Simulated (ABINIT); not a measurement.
## Input and output of a self-consistent single point for K2GaAgI6 (Fm-3m, 10 atoms in the cell) (ABINIT)

Method: LDA (PW92), norm-conserving pseudopotentials (PseudoDojo nc-sr-04 LDA standard) (plane waves; ABINIT 10.0.3).

Input as run:

```
# K2GaAgI6, PseudoDojo nc-sr-04 LDA standard
pp_dirpath "./"
pseudos "K.upf, Ga.upf, Ag.upf, I.upf"
acell 3*1.0 Angstrom
rprim
        -0.0000000000    5.8363300000    5.8363300000
         5.8363300000    0.0000000000    5.8363300000
         5.8363300000    5.8363300000    0.0000000000
natom 10
ntypat 4
znucl 19 31 47 53
typat 1 1 2 3 4 4 4 4 4 4
xcart
         8.7544950000    8.7544950000    8.7544950000
         2.9181650000    2.9181650000    2.9181650000
         0.0000000000    0.0000000000    0.0000000000
         5.8363300000    5.8363300000    5.8363300000
         2.8553660892    5.8363300000    5.8363300000
         8.8172939108    5.8363300000    5.8363300000
         5.8363300000    2.8553660892    5.8363300000
         5.8363300000    8.8172939108    5.8363300000
         5.8363300000    5.8363300000    2.8553660892
         5.8363300000    5.8363300000    8.8172939108
      Angstrom
ecut 43 Ha
occopt 7
tsmear 0.00999582
nband 58
kptopt 1
ngkpt 3 3 3
nshiftk 1
shiftk 0 0 0
nstep 80
tolvrs 1.0e-12
prtwf 0
prtden 0
```

The program printed (abridged):

```
 Symmetries : space group Fm -3 m (#225); Bravais cF (face-center cubic)

 -outvars: echo values of preprocessed input variables --------
            acell      1.8897261329E+00  1.8897261329E+00  1.8897261329E+00 Bohr
             ecut      4.30000000E+01 Hartree
              ixc       -1012
         kptrlatt        3    0    0      0    3    0      0    0    3
          kptrlen      4.67923613E+01
            natom          10
            nband          58
            ngfft          96      96      96
             nkpt           4
            nstep          80
             nsym          48
           ntypat           4
           occopt           7
            rprim     -0.0000000000E+00  5.8363300000E+00  5.8363300000E+00
                       5.8363300000E+00  0.0000000000E+00  5.8363300000E+00
                       5.8363300000E+00  5.8363300000E+00  0.0000000000E+00
          spgroup         225
           tolvrs      1.00000000E-12
           tsmear      9.99582000E-03 Hartree
            typat      1  1  2  3  4  4  4  4  4  4
             xred      7.5000000000E-01  7.5000000000E-01  7.5000000000E-01
                       2.5000000000E-01  2.5000000000E-01  2.5000000000E-01
                       0.0000000000E+00  0.0000000000E+00  0.0000000000E+00
                       5.0000000000E-01  5.0000000000E-01  5.0000000000E-01
                       7.5538000000E-01  2.4462000000E-01  2.4462000000E-01
                       2.4462000000E-01  7.5538000000E-01  7.5538000000E-01
                       2.4462000000E-01  7.5538000000E-01  2.4462000000E-01
                       7.5538000000E-01  2.4462000000E-01  7.5538000000E-01
                       2.4462000000E-01  2.4462000000E-01  7.5538000000E-01
                       7.5538000000E-01  7.5538000000E-01  2.4462000000E-01
            znucl       19.00000   31.00000   47.00000   53.00000

== DATASET  1 ==================================================================

 Real(R)+Recip(G) space primitive vectors, cartesian coordinates (Bohr,Bohr^-1):
 R(1)=  0.0000000 11.0290653 11.0290653  G(1)= -0.0453348  0.0453348  0.0453348
 R(2)= 11.0290653  0.0000000 11.0290653  G(2)=  0.0453348 -0.0453348  0.0453348
 R(3)= 11.0290653 11.0290653  0.0000000  G(3)=  0.0453348  0.0453348 -0.0453348
 Unit cell volume ucvol=  2.6831572E+03 bohr^3
 Angles (23,13,12)=  6.00000000E+01  6.00000000E+01  6.00000000E+01 degrees

 getcut: wavevector=  0.0000  0.0000  0.0000  ngfft=  96  96  96
         ecut(hartree)=     43.000   => boxcut(ratio)=   2.08506

12 -1012 2 -1 2170                            pspcod,pspxc,lmax,lloc,mmax
     nproj     2     2     2     0

12 -1012 2 -1 1858                            pspcod,pspxc,lmax,lloc,mmax
     nproj     2     2     2     0

12 -1012 2 -1 1484                            pspcod,pspxc,lmax,lloc,mmax
     nproj     2     2     2     0

12 -1012 3 -1 1174                            pspcod,pspxc,lmax,lloc,mmax
     nproj     2     2     2     2

   1.56268151E+04                                ecore*ucvol(ha*bohr**3)

_setup2: Arith. and geom. avg. npw (full set) are   36145.519   36145.442

--- !BeginCycle
solver: {iscf: 7, nstep: 80, nline: 4, wfoptalg: 0, }
tolerances: {tolvrs: 1.00E-12, }
...

     iter   Etot(hartree)      deltaE(h)  residm     vres2
 ETOT  1  -358.64392886749    -3.586E+02 2.321E-01 5.731E+04
 ETOT  2  -361.59234586254    -2.948E+00 5.714E-02 1.110E+05
 ETOT  3  -368.61235633654    -7.020E+00 3.521E-02 1.168E+04
 ETOT  4  -369.10565309654    -4.933E-01 1.818E-02 6.114E+03
 ETOT  5  -369.38535056245    -2.797E-01 1.296E-02 2.251E+03
 ETOT  6  -369.45886782254    -7.352E-02 3.992E-03 1.095E+03
   [... 9 lines left out ...]
 ETOT 16  -369.53152448641     2.007E-11 3.184E-04 1.020E-09
 ETOT 17  -369.53152448642    -1.370E-11 1.313E-04 1.799E-10
 ETOT 18  -369.53152448637     5.366E-11 3.250E-04 3.125E-11
 ETOT 19  -369.53152448637    -2.785E-12 1.195E-04 2.634E-12
 ETOT 20  -369.53152448642    -5.554E-11 2.784E-04 4.167E-13

 At SCF step   20       vres2   =  4.17E-13 < tolvrs=  1.00E-12 =>converged.

 Cartesian components of stress tensor (hartree/bohr^3)
  sigma(1 1)=  8.44321102E-05  sigma(3 2)=  0.00000000E+00
  sigma(2 2)=  8.44321102E-05  sigma(3 1)=  0.00000000E+00
  sigma(3 3)=  8.44321102E-05  sigma(2 1)=  0.00000000E+00

 ----iterations are completed or convergence reached----

 reduced coordinates (array xred) for   10 atoms
       0.750000000000      0.750000000000      0.750000000000
       0.250000000000      0.250000000000      0.250000000000
       0.000000000000      0.000000000000      0.000000000000
       0.500000000000      0.500000000000      0.500000000000
       0.755380000000      0.244620000000      0.244620000000
       0.244620000000      0.755380000000      0.755380000000
       0.244620000000      0.755380000000      0.244620000000
       0.755380000000      0.244620000000      0.755380000000
       0.244620000000      0.244620000000      0.755380000000
       0.755380000000      0.755380000000      0.244620000000
 cartesian forces (eV/Angstrom) at end:
    1      0.00000000000000    -0.00000000000000    -0.00000000000000
    2      0.00000000000000    -0.00000000000000    -0.00000000000000
    3      0.00000000000000    -0.00000000000000    -0.00000000000000
    4      0.00000000000000    -0.00000000000000    -0.00000000000000
    5      0.08585451837277     0.00000000000000    -0.00000000000000
    6     -0.08585451837277    -0.00000000000000    -0.00000000000000
    7     -0.00000000000000     0.08585451837277     0.00000000000000
    8      0.00000000000000    -0.08585451837277    -0.00000000000000
    9      0.00000000000000    -0.00000000000000     0.08585451837277
   10      0.00000000000000    -0.00000000000000    -0.08585451837277
 frms,max,avg= 3.8395308E-02 8.5854518E-02   0.000E+00  0.000E+00  0.000E+00 e/A
 length scales=  1.889726132886  1.889726132886  1.889726132886 bohr
              =  1.000000000000  1.000000000000  1.000000000000 angstroms
 Fermi (or HOMO) energy (hartree) =   0.05177   Average Vxc (hartree)=  -0.30391
 Eigenvalues (hartree) for nkpt=   4  k points:
 kpt#   1, nband= 58, wtk=  0.03704, kpt=  0.0000  0.0000  0.0000 (reduced coord)
  -3.28234   -1.94358   -1.94358   -1.94358   -1.03868   -1.03867   -0.49428   -0.49428
  -0.49183   -0.49183   -0.49183   -0.43786   -0.43786   -0.43786   -0.43775   -0.43775
  -0.43775   -0.40409   -0.38026   -0.38026   -0.38026   -0.36987   -0.36987   -0.18289
  -0.08818   -0.08818   -0.07821   -0.07821   -0.07821   -0.07512   -0.07512   -0.07512
  -0.02926   -0.02926   -0.02926    0.00249    0.01314    0.01314    0.01314    0.02314
   0.02314    0.02314    0.04374    0.04374    0.04374    0.04628    0.04628    0.15598
   0.17488    0.18184    0.18184    0.18184    0.22192    0.22192    0.23808    0.24466
   0.24466    0.24466
      occupation numbers for kpt#   1
   2.00000    2.00000    2.00000    2.00000    2.00000    2.00000    2.00000    2.00000
   2.00000    2.00000    2.00000    2.00000    2.00000    2.00000    2.00000    2.00000
   2.00000    2.00000    2.00000    2.00000    2.00000    2.00000    2.00000    2.00000
   2.00000    2.00000    2.00000    2.00000    2.00000    2.00000    2.00000    2.00000
   2.00000    2.00000    2.00000    2.00000    2.00000    2.00000    2.00000    1.99995
   1.99995    1.99995    1.74378    1.74378    1.74378    1.56269    1.56269    0.00000
   0.00000    0.00000    0.00000    0.00000    0.00000    0.00000    0.00000    0.00000
   0.00000    0.00000
 prteigrs : prtvol=0 or 1, do not print more k-points.

--- !EnergyTerms
comment             : Components of total free energy in Hartree
kinetic             :  1.55075153019288E+02
hartree             :  1.31829355848561E+02
xc                  : -7.97606044325097E+01
Ewald energy        : -1.88790121838059E+02
psp_core            :  5.82404002749678E+00
local_psp           : -3.73860854673352E+02
non_local_psp       : -1.98439269145774E+01
internal            : -3.69526958963152E+02
'-kT*entropy'       : -4.56552327264064E-03
total_energy        : -3.69531524486424E+02
total_energy_eV     : -1.00554641611711E+04
band_energy         : -3.85419352992352E+01
...

-Cartesian components of stress tensor (GPa)         [Pressure= -2.4841E+00 GPa]
- sigma(1 1)=  2.48407803E+00  sigma(3 2)=  0.00000000E+00
- sigma(2 2)=  2.48407803E+00  sigma(3 1)=  0.00000000E+00
- sigma(3 3)=  2.48407803E+00  sigma(2 1)=  0.00000000E+00

 Calculation completed.
```

The run converged in 20 iterations.

The starting cell comes from a database of computed structures (which also holds hypothetical and non-ambient phases and stackings), without a prior relaxation at this level. The run gives no clean gap (levels at the Fermi energy touch, overlap or are partly filled at this smearing), which alone does not show that the compound is a metal.

Cost on one core of a shared machine: roughly 20 min.
